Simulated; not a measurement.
This concerns the energy of diamond-type Ge in two lattices, cell A against the compressed cell B. The value is E(A) − E(B), in meV per atom.

A: Ge (diamond, very slightly tetragonal, I4_1/amd), 2 atoms in the cell, k-point mesh 12×12×12 on the run's own vectors.
```xyz
2
Lattice="2.0374 2.0374 -2.8804 -2.0374 2.0374 2.8804 2.0374 -2.0374 2.8804" Properties=species:S:1:pos:R:3 pbc="T T T"
Ge     0.0000     0.0000     2.8804
Ge     2.0374     0.0000     1.4402
```

B: Ge (diamond, Fd-3m), 2 atoms in the cell, strained: lattice held at the given values, k-point mesh 9×9×9 on the run's own vectors.
```
CELL_PARAMETERS angstrom
      4.01272     0.00000     0.00000
      2.00636     3.47512     0.00000
      2.00636     1.15837     3.27638
ATOMIC_POSITIONS crystal
  Ge 0.50000 0.50000 0.50000
  Ge 0.75000 0.75000 0.75000
```

All numbers come from an electronic-structure code, plane waves with PAW, its PAW set soft_1, cutoff 420 eV, 500 eV for r2SCAN. The structures are at rest with PBE, within the held lattices; other levels are single points on them. HSE06 runs on coarser k-point meshes, mended by the PBE difference between the two meshes. Neutral cells; Fermi-Dirac smearing of at most 0.05 eV in the solids, energies taken to zero width. The lattices are those relaxed with PBE or held as stated, so at other levels the solids can be strained, which adds to the spread. A dispersion term (D3(BJ), or D4 for r2SCAN) was computed beside these levels and is taken off wherever the name lacks it. Static lattices, no vibrational contributions.

Levels: PBE, PBEsol, RPBE, r2SCAN, r2SCAN+D4, HSE06.

**Question.** Which lies lower at each level?

**Answer.** Ge (diamond, I4_1/amd) (A): PBE (-12), RPBE (-23); Ge (diamond, Fd-3m) (B): PBEsol (7), r2SCAN (8), r2SCAN+D4 (13), HSE06 (11) (values in meV/atom; within 4 meV/atom of zero counts as too close to call). The levels shown span 36 meV/atom, from RPBE (-23) to r2SCAN+D4 (13). They disagree on the sign.
